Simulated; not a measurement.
## The (10-1) surface of monoclinic ZrO2 in its 1x1 cell (cut with top plane O, bottom plane O), outermost plane spacing 0.60 Å in the ideal cut

Computed with HSE06, at the PBE geometry (plane waves to 420 eV, PAW).

Model: 36-atom slab, O24Zr12, 11.8 Å thick at the start, 3x3x1 mesh, Fermi-Dirac 0.025 eV, dipole correction, single point; on the structure that PBE left under its start's symmetry; no spin, no spin-orbit, no U.

```json
{
  "surface energy (mean of both faces)": "1.38 J/m^2",
  "ionisation potential (bulk valence edge below the top vacuum level)": "7.64 eV",
  "electron affinity (the ionisation potential less the bulk band gap)": "2.45 eV",
  "cost": "around 60 core-minutes (rough)"
}
```
